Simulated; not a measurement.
(GaAs)1/(ZnSe)5 zinc blende (110) superlattice on GaAs (the substrate's cell is 0.1 % off cubic on its mesh, so the two in-plane strains differ)

A (110) superlattice of 1 layers of GaAs and 5 of ZnSe (both in the zinc blende type), in-plane lattice that of GaAs; the cell holds Ga1As1Zn5Se5; the substrate's cell, relaxed on its own mesh, departs from cubic by 0.1 %.

These are PBE (plane waves to 420 eV, PAW) values and carry that method's errors. No spin–orbit coupling; PBE gaps are too small against experiment. Its k-point mesh 8×6×3, Fermi–Dirac width 0.01 eV.

* **period**: 12.18 Å
* **in-plane lattice vector**: 4.064 Å
* **PBE gap of the superlattice over the mesh and listed points off it**: 0.88 eV

```xyz
12
Lattice="4.0642 0.0000 0.0000 0.0000 5.7418 0.0000 0.0000 0.0000 12.1821" Properties=species:S:1:pos:R:3 pbc="T T T"
Ga     0.0000     0.0317     0.0000
As     2.0321     1.3996     0.0000
Zn     2.0321     2.8100     1.9846
Se     0.0000     4.2960     2.0344
Zn     0.0000     0.0305     4.0647
Se     2.0321     1.4568     4.0737
Zn     2.0321     2.8938     6.0910
Se     0.0000     4.3261     6.0910
Zn     0.0000     0.0305     8.1174
Se     2.0321     1.4568     8.1084
Zn     2.0321     2.8100    10.1975
Se     0.0000     4.2960    10.1477
```
